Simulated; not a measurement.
```yaml
crystal:
  lattice:
    - [6.34584, 0.00091, 0.00000]
    - [-3.17213, 5.49350, 0.00000]
    - [0.00000, 0.00001, 10.27707]
  atoms:
    - { symbol: Al, position: [0.16816, 0.33439, 0.99809] }
    - { symbol: Al, position: [0.16799, 0.33475, 0.50045] }
    - { symbol: Al, position: [0.16723, 0.83320, 0.99655] }
    - { symbol: Ga, position: [0.16758, 0.83311, 0.50192] }
    - { symbol: Al, position: [0.66571, 0.33355, 0.99665] }
    - { symbol: Ga, position: [0.66569, 0.33309, 0.50203] }
    - { symbol: Ga, position: [0.66512, 0.83193, 0.99868] }
    - { symbol: Ga, position: [0.66476, 0.83201, 0.50058] }
    - { symbol: Ga, position: [0.33284, 0.16648, 0.24741] }
    - { symbol: Al, position: [0.33242, 0.16713, 0.75125] }
    - { symbol: Al, position: [0.33151, 0.66564, 0.24811] }
    - { symbol: Al, position: [0.33223, 0.66536, 0.75039] }
    - { symbol: Ga, position: [0.83478, 0.16845, 0.24854] }
    - { symbol: Ga, position: [0.83524, 0.16766, 0.75070] }
    - { symbol: Ga, position: [0.83471, 0.66639, 0.24736] }
    - { symbol: Al, position: [0.83400, 0.66692, 0.75149] }
    - { symbol: N, position: [0.17101, 0.34119, 0.18391] }
    - { symbol: N, position: [0.17511, 0.33761, 0.68714] }
    - { symbol: N, position: [0.17112, 0.82988, 0.18326] }
    - { symbol: N, position: [0.16704, 0.83361, 0.69515] }
    - { symbol: N, position: [0.66618, 0.33300, 0.18220] }
    - { symbol: N, position: [0.66258, 0.33703, 0.69396] }
    - { symbol: N, position: [0.65896, 0.82962, 0.19026] }
    - { symbol: N, position: [0.66261, 0.82560, 0.69332] }
    - { symbol: N, position: [0.32929, 0.16978, 0.43974] }
    - { symbol: N, position: [0.33252, 0.16682, 0.93842] }
    - { symbol: N, position: [0.32850, 0.65904, 0.43499] }
    - { symbol: N, position: [0.32543, 0.66210, 0.93599] }
    - { symbol: N, position: [0.84074, 0.17077, 0.44135] }
    - { symbol: N, position: [0.83774, 0.17393, 0.94219] }
    - { symbol: N, position: [0.83407, 0.66655, 0.43852] }
    - { symbol: N, position: [0.83714, 0.66344, 0.93741] }
```

The mixing enthalpy is taken against the end members in the wurtzite type, relaxed in the same cell and mesh.

Values marked by level come from PBE (plane waves to 420 eV, PAW); HSE06 (plane waves to 420 eV, PAW). Geometries and values that name no level are of the first. Scalar-relativistic, without spin–orbit coupling; PBE gaps are too small against experiment. Its k-point mesh 4×4×2, Fermi–Dirac width 0.01 eV. HSE06 ran on meshes of its own (3×3×2); its edges and gaps are taken over the mesh and over extra points off it, mostly where PBE has its edges.

**Question.** Give the composition and order of this alloy cell, and its volume, bond lengths, mixing enthalpy and gap.

**Answer.** A 32-atom cell of (Al,Ga)N started in the wurtzite structure, site fractions Al 0.500, Ga 0.500, short-range order 0.00 in the first shell of the mixed sites (0 is random, a negative value favours unlike neighbours), space group P1 at the end.
```
Item                                                                                                    Value
----------------------------------------------------------  -------------------------------------------------
volume per atom                                                                                      11.20 Å³
Al–N bonds                                                       1.912 Å on average, from 1.895 to 1.928 (32)
Ga–N bonds                                                       1.964 Å on average, from 1.945 to 1.986 (32)
mixing enthalpy per site of the mixed sublattice                                                       12 meV
departure of the mean lattice parameter from Vegard's line  under 0.15 %, inside the noise of the relaxations
PBE gap over the mesh and listed points off it                                                        2.75 eV
HSE06 gap (3×3×2 mesh)                                                                                4.04 eV
gap bowing from this cell (PBE)                                                                        0.5 eV
```
